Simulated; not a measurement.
Consider Cs in the bcc (W type) structure (space group Im-3m, No. 229; relaxed with 0.1 eV smearing).

```xyz
1
Lattice="-3.0785 3.0785 3.0785 3.0785 -3.0785 3.0785 3.0785 3.0785 -3.0785" Properties=species:S:1:pos:R:3 pbc="T T T"
Cs     0.0000     0.0000     0.0000
```

Cartesian axes are those of the cell as printed.

The values are results of PBE, spin-orbit coupling left out, not measurements.

Base values:

| Property | Value |
|---|---|
| Volume per atom | 116.70 Å³ |

It is then changed as follows: biaxial strain +0.67 %, plane normal [110], relaxed out of plane (Cartesian); in-plane vectors clamped, the third vector and the atoms free.

**Question.** Predict the new volume per atom.

**Answer.** The volume per atom goes up by 1.17 Å³ (116.70 Å³ → 117.87 Å³).

**Question.** What does the calculation give for the in-plane stress after the change?

**Answer.** The mean in-plane stress (compression positive) comes out as 0.0 GPa.

Whether these cells are dynamically stable was not tested. The final runs are not spin-polarised.
